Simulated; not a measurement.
Impurities on the In site of metastable zinc-blende InN. Only neutral cells were run, and formation energies aren't given (–). "Quenched" marks a run that was started with a moment of 1 μB and lost it. PBE closes the gap of InN, so states of donors and acceptors can't be judged from these rows.

The numbers are results of PBE, PAW (plane waves to 420 eV), not measurements. Details: 64-site cell; 2×2×2 shifted k-points; no spin–orbit coupling; no Hubbard U; finite-size errors of tenths of an eV.

| impurity | neighbours in the neutral state (Å) | moment (μB) | E_f of the neutral state (eV; limit and bounding phases) |
|---|---|---|---|
| Al | N 1.96, N 1.96, N 1.96, N 1.96 | not spin-polarised | – |
| Ga | N 2.02, N 2.02, N 2.02, N 2.02 | not spin-polarised | – |
| Eu | N 2.29, N 2.29, N 2.29, N 2.29 | 6.0 | – |
| Gd | N 2.27, N 2.27, N 2.27, N 2.27 | 7.0 | – |
| Li | N 2.17, N 2.17, N 2.18, N 2.18 | run without spin; a moment on its two holes wasn't tried | – |
| Ge | N 1.94, N 1.94, N 1.94, N 1.94 | quenched | – |
| Sn | N 2.11, N 2.11, N 2.11, N 2.11 | quenched | – |
